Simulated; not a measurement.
Pb: strain along the normal

Pb (fcc, Fm-3m, 32.006 Å³/atom at rest) under an equal strain ε in the (001) plane with the normal axis free, as in a coherent film. PBE in a plane-wave DFT program (PAW, default set), 420 eV, 23×23×23 Γ-centred mesh, Fermi-Dirac smearing 0.10 eV; ions are relaxed within the symmetry of each cell.

Here s stands for strain and y for normal strain.

```
strain (%)  normal strain (%)
----------  -----------------
-3.00                       ?
-1.50                    2.31
-1.00                    1.52
-0.50                    0.75
0.00                     0.00
0.50                    -0.75
1.00                    -1.50
1.50                    -2.22
```

### Question
Using a straight line, estimate the missing y at s = -3.00 from the other rows, showing the fit.

### Answer
Means: s 0, y 0.016. About the means, the sum of products is -10.565 and the sum of squares of s is 7.0000; the slope is their ratio. Least squares gives y = 0.016 - 1.5093·s. Residuals (row less fit): 0.030, -0.005, -0.021, -0.016, -0.011, -0.007, 0.028; standard error 0.023 (degrees of freedom: 5). The slope, -1.51 ± 0.01, is the elastic response of the normal axis, −2C12/C11 for this plane. At the withheld row, y = 0.016 - 1.5093 × (-3.0) = 4.544%. The calculation gives 4.59%, 0.046% above the prediction (0.7 % of the range of y in the table). The row lies outside the fitted rows, so this is an extrapolation. From the scatter of the fitted rows alone, a prediction at this place has a standard error of 0.035%, so the miss is 1.3 times that.

One order more doesn't follow all runs of the series either: the slope changes along it. In a metal these values are sensitive to mesh and smearing; energies are taken to zero smearing, stresses follow the free energy. Rows are the converged runs of the series near zero and its far end; series whose fitted rows scatter by over a few per cent of the range, as at a crossing or softening among them, aren't shown in this form. Most that stay on the fit to the last digits aren't either.
